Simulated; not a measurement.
DFT, PBE, plane waves, the program's default PAW files: SiRh (from the phase in space group 62, mp-818) (Si4Rh4), 8 atoms. Basis and mesh were picked for this test and aren't claimed converged.

```
Item                                                     Result
------------------------------  -------------------------------
cell                            5.55, 3.09, 6.39 Å; 90, 90, 90°
task                                               single point
k mesh                                                    4×6×4
hamiltonian.xc                                              pbe
kind of files                                               paw
scf.occupations.method                              fermi_dirac
scf.occupations.width                                   0.05 eV
output.forces                                              true
binding of workers (--pin)                                  off
k-point pools (--kpoint-pools)                                1
memory maximum (--max-ram)                                 8GiB
accuracy                                       medium (default)
basis.precision                                  auto (default)
basis.xc_grid                                       2 (default)
scf.mixing.algorithm                             auto (default)
scf.mixing.preconditioner                        auto (default)
scf.convergence.dr2_threshold             1.09455e-07 (default)
scf.lower_state_search                          light (default)
k-points after symmetry                                      36
bands at the start                                           50
electrons                                                    84
plane waves at Γ                                           2121
cutoff (eV)                                                 420
FFT grid                                               40×24×45
symmetry operations                                           8
```

One run each.

All on 4 threads. Base settings, kept where nothing else is said: scf.eigensolver.kind = auto (default), scf.eigensolver.mixed_precision = false (default), scf.eigensolver.cushion = auto (default), scf.eigensolver.full_accuracy = false (default), scf.algorithm = auto (default) (scf.eigensolver.max_subspace_factor, scf.eigensolver.real_solve not set). The settings tried:
- scf.eigensolver.kind = davidson, scf.eigensolver.mixed_precision = true
- scf.eigensolver.mixed_precision = true
- scf.eigensolver.kind = davidson, scf.eigensolver.max_subspace_factor = 6
- the base settings
- scf.eigensolver.real_solve = false
- scf.eigensolver.full_accuracy = true
- scf.eigensolver.kind = davidson, scf.eigensolver.cushion = true
- scf.eigensolver.kind = davidson, scf.eigensolver.max_subspace_factor = 2
- scf.algorithm = direct_min
- scf.eigensolver.kind = davidson
- scf.algorithm = density_mixing

Question: Predict which of these converge in the fewest applications of H to a band.

Answer: Fewest applications of H to a band, with those close behind: scf.eigensolver.real_solve = false (24718); the base settings (25077); scf.algorithm = density_mixing (25077). Most among those that reach the base run's result: scf.algorithm = direct_min (86687). All converged.

```json
[
 {"setting": "scf.eigensolver.real_solve = false", "applications of H to a band": "24718", "SCF iterations (all cycles of the run, searches included)": "6", "end": "converged"},
 {"setting": "the base settings", "applications of H to a band": "25077", "SCF iterations (all cycles of the run, searches included)": "6", "end": "converged"},
 {"setting": "scf.algorithm = density_mixing", "applications of H to a band": "25077", "SCF iterations (all cycles of the run, searches included)": "6", "end": "converged"},
 {"setting": "scf.eigensolver.kind = davidson, scf.eigensolver.mixed_precision = true", "applications of H to a band": "37003", "SCF iterations (all cycles of the run, searches included)": "6", "end": "converged"},
 {"setting": "scf.eigensolver.mixed_precision = true", "applications of H to a band": "37003", "SCF iterations (all cycles of the run, searches included)": "6", "end": "converged"},
 {"setting": "scf.eigensolver.kind = davidson, scf.eigensolver.max_subspace_factor = 6", "applications of H to a band": "37074", "SCF iterations (all cycles of the run, searches included)": "6", "end": "converged"},
 {"setting": "scf.eigensolver.kind = davidson", "applications of H to a band": "37345", "SCF iterations (all cycles of the run, searches included)": "6", "end": "converged"},
 {"setting": "scf.eigensolver.kind = davidson, scf.eigensolver.cushion = true", "applications of H to a band": "39312", "SCF iterations (all cycles of the run, searches included)": "6", "end": "converged"},
 {"setting": "scf.eigensolver.kind = davidson, scf.eigensolver.max_subspace_factor = 2", "applications of H to a band": "40185", "SCF iterations (all cycles of the run, searches included)": "6", "end": "converged"},
 {"setting": "scf.eigensolver.full_accuracy = true", "applications of H to a band": "54803", "SCF iterations (all cycles of the run, searches included)": "6", "end": "converged"},
 {"setting": "scf.algorithm = direct_min", "applications of H to a band": "86687", "SCF iterations (all cycles of the run, searches included)": "6", "end": "converged"}
]
```

An iteration's cost differs between solvers, so these counts don't give the time.

Keys are those of the program.
